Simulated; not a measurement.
# What pressure 0.3 GPa does to TaAs2

Base system: TaAs$_{2}$ (space group C2/m, No. 12; a = 9.3332 Å, b = 3.3691 Å, c = 7.7466 Å, α = γ = 90.00°, β = 119.66°; a structure from a computed database, relaxed here with PBEsol, its experimental status unchecked).

One thing is altered: a hydrostatic pressure of 0.3 GPa.

The values are results of PBEsol, no spin-orbit coupling, not measurements. Settings: 15×15×7 k-points, 0.05 eV Fermi–Dirac smearing.

- Density = 10.40 g/cm³ (base 10.38 g/cm³)
- Shortest interatomic distance = 2.436 Å (base 2.437 Å)
- Enthalpy H = E + PV relative to the base's energy = +0.03 eV/atom
- Band gap = zero (base zero)

Final structure:

```
TaAs2
1.0
    4.66416    -1.68300     0.00032
    4.66416     1.68300     0.00032
   -3.83059     0.00000     6.72738
Ta As
2 4
Direct
  0.84303   0.84303   0.80476
  0.15697   0.15697   0.19524
  0.14027   0.14027   0.52730
  0.85973   0.85973   0.47270
  0.59451   0.59451   0.89124
  0.40549   0.40549   0.10876
```

Spin-orbit coupling, missing from the scalar runs, can matter with Ta. Load acts through the strain it causes; cell and atoms are relaxed under it. No phonon test of stability was made. The final runs are not spin-polarised. TaAs2 is a semimetal: its valence and conduction bands overlap, here by about 0.4 eV with and without the pressure.
